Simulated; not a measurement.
Starting structure for SiH3 on the 1x1 (10-10) surface of wurtzite GaN (cut with top plane Ga + N), one in a 2x1 cell, started at the site 'top Ga #2'.

Host crystal: wurtzite GaN, with a band gap (PBE, scalar-relativistic without spin-orbit coupling).

```xyz
36
Lattice="6.4370 0.0000 0.0000 0.0000 5.2431 0.0000 0.0000 0.0000 28.5000" Properties=species:S:1:pos:R:3 pbc="T T T"
Ga     1.6092     5.3905     9.8846
Ga     4.8277     5.3905     9.8846
N      1.6092     1.9573     9.6229
N      4.8277     1.9573     9.6229
Ga     0.0000     2.5832    10.4285
Ga     3.2185     2.5832    10.4285
N      0.0000     4.5528    10.5107
N      3.2185     4.5528    10.5107
Ga     0.0000     5.2433    12.4420
Ga     3.2185     5.2433    12.4420
N      0.0000     1.9626    12.3899
N      3.2185     1.9626    12.3899
Ga     1.6092     2.5945    13.2937
Ga     4.8277     2.5945    13.2937
N      1.6092     4.5739    13.3201
N      4.8277     4.5739    13.3201
Ga     1.6092     5.2160    15.2063
Ga     4.8277     5.2160    15.2063
N      1.6092     1.9523    15.1799
N      4.8277     1.9523    15.1799
Ga     0.0000     2.6217    16.0580
Ga     3.2185     2.6217    16.0580
N      0.0000     4.5842    16.1101
N      3.2185     4.5842    16.1101
Ga     0.0000     5.2047    18.0715
Ga     3.2185     5.2047    18.0715
N      0.0000     1.9312    17.9893
N      3.2185     1.9312    17.9893
Ga     1.6092     2.7690    18.6154
Ga     4.8277     2.7690    18.6154
N      1.6092     4.5788    18.8771
N      4.8277     4.5788    18.8771
Si     0.0000     5.2047    20.4371
H      1.4000     5.2047    20.9370
H     -0.7000     6.4172    20.9370
H     -0.7000     3.9923    20.9370
```

Method: PBE (plane waves to 420 eV, PAW).

Slab: 36 atoms, 9.3 Å thick at the start under the adsorbate (thin: gaps and levels are the slab's own); k 3x4x1, smearing 0.01 eV, dipole-corrected; 16 atoms held, the rest relaxed; no symmetry held; spin-polarised, no spin-orbit, no U, no dispersion correction. Held atoms (counted from 1): 1, 2, 3, 4, 5, 6, 7, 8, 9, 10, 11, 12, 13, 14, 15, 16.

**Question.** Which atoms move most when this structure relaxes, how far, and what energy is gained?

**Answer.** the energy falls by 3.32 eV. The run ends with a moment of 0.5 μB a cell. At the end it is bonded to N. In PBE it is, or lies within 0.03 eV of, the lowest of the starts that converged. Moves over a fifth of the largest (Å, atoms counted from 1):

| atom | Δx | Δy | Δz |
|---|---|---|---|
| H36 | 2.25 | -0.27 | 0.51 |
| Si33 | 1.59 | -0.17 | 0.27 |
| H34 | 1.43 | 0.56 | 0.18 |
| H35 | 1.08 | -0.60 | 0.15 |

Path of the relaxation:

```csv
step,E − E_final (eV)
1,3.316
4,1.883
6,1.036
9,0.205
12,0.039
15,0.007
17,0.001
20,0.000
```
